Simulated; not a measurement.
Start from Pd in the fcc (Cu type) structure (space group Fm-3m, No. 225; relaxed with 0.1 eV smearing).

```xyz
1
Lattice="0.0000 1.9727 1.9727 1.9727 0.0000 1.9727 1.9727 1.9727 0.0000" Properties=species:S:1:pos:R:3 pbc="T T T"
Pd     0.0000     0.0000     0.0000
```

Cartesian axes are those of the cell as printed.

Calculations: Kohn–Sham DFT with the PBE functional, run with PAW and 420 eV plane waves, spin-orbit coupling left out.

Now apply this change: uniaxial strain ε_xx = −3.21 %, all other strain components held at zero, atoms relaxed at fixed cell.

Q: Estimate the effect on the energy relative to the base and stress.

A: The energy increases by 11 meV/atom; the stress (xx, yy, zz, yz, xz, xy; compression positive) amounts to (7.2, 5.4, 5.4, 0.0, 0.0, 0.0) GPa.

No phonon test of stability was made. All final runs are without spin polarisation.
